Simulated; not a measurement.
A calculation on WTe2 (P6₃/mmc, No. 194; start mp-1019322; another space group than a measured phase of this formula) returned lattice constant a 3.500 Å, lattice parameter c 13.736 Å, equilibrium volume per atom 24.29 Å³/atom.

### Question
Which level of theory produced these numbers?
(A) PBE-D3(BJ)
(B) PBEsol
(C) PBE
(D) LDA

### Answer
A, PBE-D3(BJ)

The others give: LDA 3.476 Å, 13.826 Å, 24.11 Å³/atom; PBEsol 3.497 Å, 14.067 Å, 24.82 Å³/atom; PBE 3.559 Å, 15.387 Å, 28.14 Å³/atom.

Unless a cell is named, each level is at its own relaxed cell (LDA 24.11, PBE 28.14, PBE-D3(BJ) 24.29, PBEsol 24.82 Å³/atom).

Caveats: the relaxation could not lower the start's symmetry, so the cell can be a saddle point above a distorted one (LDA, PBEsol, PBE, PBE-D3(BJ)). The PBE-D3(BJ) run warned that an interatomic distance lies near a switch of the dispersion term, which can move the cell. The program's density-functional and Hartree–Fock values are scalar-relativistic unless marked +SOC, with PAW data made under PBE.

A start named mp-… is a Materials Project structure, which can be a computed phase never made.
